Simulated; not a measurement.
## fcc Pt (0 0 1) on tetragonal KNbO3 (0 0 1) (film strained to the substrate, faces as cut)

A periodic stack without vacuum, fcc Pt (0 0 1) on tetragonal KNbO3 (0 0 1) (film strained to the substrate, faces as cut): substrate slab K4Nb4O12, film Pt12, surface cells [[0, 1], [-1, 0]] and [[0, -1], [2, 1]], film strained by +0.6 and +0.6 %, faces KO/NbO and Pt/Pt as cut (like faces can put a slab off its formula).

The start was prepared with a machine-learned potential, and the result is one local minimum, with the in-plane cell held and forces under 0.04 eV/Å; the film can end far from its bulk form.

Computed with PBE (plane waves to 420 eV, PAW). Scalar-relativistic, without spin–orbit coupling; the runs are not spin-polarised; PBE gaps are too small against experiment. Its k-point mesh 8×8×1, Fermi–Dirac width 0.05 eV.

The interface area comes out as 15.9 Å², the period is 31.31 Å and the gaps between the outermost planes at the two interfaces is 2.18 and 3.32 Å. The K–Pt contacts across the interfaces within 1.22 times the sum of covalent radii is 4, mean 3.89 Å and the Nb–Pt contacts across the interfaces within 1.22 times the sum of covalent radii is 4, mean 3.10 Å. The O–Pt contacts across the interfaces within 1.22 times the sum of covalent radii is 2, mean 2.18 Å.

```xyz
32
Lattice="3.9913 0.0010 0.1216 0.0005 3.9929 -0.0481 0.6248 0.6255 31.3418" Properties=species:S:1:pos:R:3 pbc="T T T"
K      2.3285     1.6119     1.2914
Nb     0.2526     3.6375     3.5656
O      0.2201     1.6872     3.8993
O      2.2188     3.6905     3.9332
O      0.3007     3.6312     1.7762
K      2.1661     1.6950     5.9017
Nb     0.1047     3.7142     8.0474
O      0.0383     1.7615     8.3833
O      2.0402     3.7632     8.4214
O      0.1423     3.7074     6.2569
K      1.9948     1.7753    10.3850
Nb    -0.0738     3.8087    12.5242
O     -0.0972     1.7726    12.8607
O      1.9005     3.7647    12.8958
O     -0.0211     3.7700    10.7334
K      1.8428     1.8097    14.8435
Nb    -0.2289     3.8318    17.0165
O     -0.2446     1.8442    17.2298
O      1.7566     3.8459    17.2691
O     -0.1724     3.8132    15.2068
Pt     1.6195     1.8930    21.4852
Pt     3.6156     3.8898    21.5218
Pt     3.6870     1.8530    19.5346
Pt     1.6921     3.8490    19.4489
Pt     1.4927     1.9441    25.4011
Pt     3.4891     3.9415    25.4414
Pt     3.5509     1.9209    23.5062
Pt     1.5558     3.9166    23.4219
Pt     1.3717     1.9924    29.2686
Pt     3.3669     3.9885    29.3064
Pt     3.4264     1.9691    27.4135
Pt     1.4317     3.9647    27.3304
```
